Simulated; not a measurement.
InN: response to strain

Take InN in the zinc blende structure (space group F-43m, No. 216) as the base.

```
CELL_PARAMETERS angstrom
      0.00000     2.52449     2.52449
      2.52449     0.00000     2.52449
      2.52449     2.52449     0.00000
ATOMIC_POSITIONS crystal
  N  0.75000 0.75000 0.75000
  In 0.00000 0.00000 0.00000
```

Cartesian axes are those of the cell as printed.

Strains are applied to the cell and any free atomic positions relax; under biaxial strain the out-of-plane vector relaxes too; under stress the whole cell relaxes.

Levels (PAW): PBE (420 eV, no spin-orbit coupling); r2SCAN (500 eV, without spin-orbit coupling).

The base cell above is that of PBE; each level relaxes its own structures.

Notes on the quantities. energy relative to the base: free energy F.

```json
[
 {"case": "biaxial strain −0.74 %, plane normal [001], relaxed out of plane", "energy relative to the base, PBE": "+0.7 meV/atom", "energy relative to the base, r2SCAN": "+0.7 meV/atom"},
 {"case": "biaxial strain −3.74 %, plane normal [110], relaxed out of plane", "energy relative to the base, PBE": "+32 meV/atom", "energy relative to the base, r2SCAN": "+34 meV/atom"},
 {"case": "biaxial strain +3.64 %, plane normal [111], relaxed out of plane", "energy relative to the base, PBE": "+31 meV/atom", "energy relative to the base, r2SCAN": "+34 meV/atom"},
 {"case": "isotropic strain −1.30 %", "energy relative to the base, PBE": "+9.7 meV/atom", "energy relative to the base, r2SCAN": "+11 meV/atom"},
 {"case": "isotropic strain +4.40 %", "energy relative to the base, PBE": "+90 meV/atom", "energy relative to the base, r2SCAN": "+102 meV/atom"},
 {"case": "uniaxial stress, 3 GPa compression along z", "energy relative to the base, PBE": "+7.2 meV/atom", "energy relative to the base, r2SCAN": "+7.0 meV/atom"},
 {"case": "strain tensor (xx, yy, zz, yz, xz, xy) = (−0.13, −2.02, +1.58, −0.37, −0.80, −0.19) %", "energy relative to the base, PBE": "+3.3 meV/atom", "energy relative to the base, r2SCAN": "+3.3 meV/atom"},
 {"case": "tensor shear ε_xz = +2.90 %", "energy relative to the base, PBE": "+13 meV/atom", "energy relative to the base, r2SCAN": "+14 meV/atom"},
 {"case": "uniaxial stress, 0.5 GPa compression along z", "energy relative to the base, PBE": "+0.2 meV/atom", "energy relative to the base, r2SCAN": "+0.2 meV/atom"},
 {"case": "tensor shear ε_xy = −0.77 %", "energy relative to the base, PBE": "+0.9 meV/atom", "energy relative to the base, r2SCAN": "+1.0 meV/atom"},
 {"case": "strain tensor (xx, yy, zz, yz, xz, xy) = (+0.25, +0.51, −0.16, −0.47, −0.78, −0.06) %", "energy relative to the base, PBE": "+1.6 meV/atom", "energy relative to the base, r2SCAN": "+1.7 meV/atom"}
]
```

The two levels differ by at most about 11 meV/atom. Near ties aside, they put the cases in the same order.

The mesh was chosen for an insulator and is coarse wherever the calculation closes the gap, as PBE tends to do in InN. Stability under load was not tested beyond the relaxation. All final runs are without spin polarisation. This is not the structure that InN has at room temperature and ambient pressure.
